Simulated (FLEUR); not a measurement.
```yaml
crystal:
  lattice:
    - [0.00000, 3.84702, 3.84702]
    - [3.84702, 0.00000, 3.84702]
    - [3.84702, 3.84702, 0.00000]
  atoms:
    - { symbol: Yb, position: [0.25000, 0.25000, 0.25000] }
    - { symbol: Yb, position: [0.00000, 0.00000, 0.00000] }
    - { symbol: Al, position: [0.62500, 0.12500, 0.62500] }
    - { symbol: Al, position: [0.62500, 0.62500, 0.62500] }
    - { symbol: Al, position: [0.12500, 0.62500, 0.62500] }
    - { symbol: Al, position: [0.62500, 0.62500, 0.12500] }
```

Method: PBEsol, all-electron FLAPW (FLEUR), scalar-relativistic valence.

The set-up and first iterations of a FLEUR log for YbAl2 (Fd-3m, 6 atoms in the cell):

```
      Welcome to FLEUR        (www.flapw.de)
      MaX-Release 8.1          (www.max-centre.eu)

 ========== k-point set info ==========
 Selected k-point list: default-1
 k-point list type: mesh
 10 x 10 x 10
 Number of k points: 47

 ------------Calculation Setup---------------------------
 Number of basis functions:          970
 Iteration:     1   Distance:     147.22851404 me/bohr^3
 Iteration:     2   Distance:      30.82048147 me/bohr^3
 Iteration:     3   Distance:      24.74976751 me/bohr^3
 Iteration:     4   Distance:      24.90772551 me/bohr^3
 Iteration:     5   Distance:       6.14744791 me/bohr^3
```

### Question
How does the run end?

### Answer
The run converged in 28 iterations. Its thresholds were met; that alone does not show that basis and mesh suffice. It ends on: free energy E − TS -792194.4730 eV; Fermi level (on the code's own zero) 8.44 eV. The log goes on:

```
   [... 19 lines left out ...]
 Iteration:    25   Distance:       0.00013706 me/bohr^3
 Iteration:    26   Distance:       0.00025990 me/bohr^3
 Iteration:    27   Distance:       0.00002815 me/bohr^3
 Iteration:    28   Distance:       0.00000288 me/bohr^3
 Run finished successfully
 Stop message:
   Structural relaxation: Done

[file out, last iteration]
             iter=     29
[...]
          total density-effective poten   -4.9951542541E+04
          total charge density-energy d   -6.5319788097E+02
 Updated energy parameters for spin:           1
[...]
 fermi energy and band-weighting factors:

[...]
FERMIE:
          first approx. to ef    (T=0)  :   0.309392 htr   (energy of the highest occ. eigenvalue)
          number of occ. states  (T=0)  :       1414
          first approx. to seigv (T=0)  :  -1.894177 htr
          sum of weights of occ. states :  30.000000
          sum of semicore charge        :   0.000000 e
FERHIS:  Fermi-Energy by histogram:
          bandgap                     :   0.000144 htr
          charge neutrality (T=0)     :   0.000000    (zero if the highest occ. eigenvalue is "entirely" occupied)
     EF_NEWTON:  Adjust Fermi-Energy by Newton-Method.
   [... lines left out ...]
 Direct bandgap for spin            1 :    3.1235350412214258E-003  Htr
   [... lines left out ...]
 ---->    free energy=                    -29112.6099142574 htr
      extrapolation for T->0
 ---->    total electron energy=          -29112.6090614225 htr
 ***** TOTAL FORCES ON ATOMS *****
 TOTAL FORCE FOR ATOM TYPE=  1  X=  1.817   Y=  1.817   Z=  1.817
                       FX_TOT= 0.000000 FY_TOT= 0.000000 FZ_TOT= 0.000000
 TOTAL FORCE FOR ATOM TYPE=  2  X=  3.635   Y=  7.270   Z=  3.635
                       FX_TOT= 0.000000 FY_TOT= 0.000000 FZ_TOT= 0.000000
 Structural relaxation: Done
```

For comparison: a first run was changed to give this one (lattice scaled by 0.98), and from it to this one the free energy rises by 3.5 meV/atom.

The starting cell comes from a database of computed structures (which also holds hypothetical and non-ambient phases and stackings), without a prior relaxation at this level. Its lattice was rescaled by a random factor within 2.5 % of one. For this run, on top of that: lattice scaled by 0.98. Spin-orbit coupling is off. Spin polarisation is off. Values depend on the basis (sphere radii, cutoffs, local orbitals), which need not be converged. The log's line on a gap gives a spacing of levels on this mesh, which the program prints for metals too.

FLEUR gives forces in its relaxation mode, with a further iteration, so its stop message speaks of a relaxation.

The run was DFT, PBEsol, all-electron FLAPW (FLEUR), scalar-relativistic valence. Main settings of its input:

```
setting                        value
--------------------  --------------
Kmax                      4.1 1/bohr
GmaxXC                   14.3 1/bohr
xcFunctional                    PBEs
jspins                             1
l_soc                              F
mode                            hist
fermiSmearingEnergy   0.00183747 Htr
mesh (inpgen div1-3)        10 10 10
inpgen gamma flag               true
Gmax                     14.3 1/bohr
numbands                           0
maxIterBroyd                      15
```
